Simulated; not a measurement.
Start from GaN in the rock salt structure (space group Fm-3m, No. 225; a = 4.219 Å).

The other end (x = 1) is GaB in the rock salt structure (space group Fm-3m, No. 225; a hypothetical phase, not in the database extracts checked): 11.68 Å³/atom, gap zero; this end may not be an ambient phase.

Level of theory: PBEsol (PAW, scalar-relativistic without spin-orbit coupling).

B replaces a fraction x of N; each row is one arrangement (x, atoms in the cell, starting space group or random), fully relaxed.

One change was made to it. Results:

```csv
quantity,base,after
mixing energy (to 0.01 eV only: unlike meshes or grids) (against an end that may be hypothetical),–,+0.18 eV/atom
mean first-shell distances,–,"N–Ga 2.200 Å (end compound 2.110 Å), B–Ga 2.200 Å (end compound 2.269 Å)"
band gap,0.54 eV,zero
```

**Question.** Name the change that was made.
(A) x(B) = 0.25, 8 atoms, P4/mmm
(B) x(B) = 0.5, 4 atoms, P4/mmm
(C) x(B) = 0.75, 8 atoms, Cmmm

**Answer.** B, x(B) = 0.5, 4 atoms, P4/mmm. For comparison, the mixing energy in the other runs: x(B) = 0.25, 8 atoms, P4/mmm gives +0.11 eV/atom; x(B) = 0.75, 8 atoms, Cmmm gives +0.07 eV/atom.

These are small ordered cells, not random alloys; other orderings at the same x differ. Whether these cells are dynamically stable was not tested. All final runs are without spin polarisation. Ga4B3N has a high density of states at the Fermi level and may be magnetic at this level. This is not the structure that GaN has at room temperature and ambient pressure.
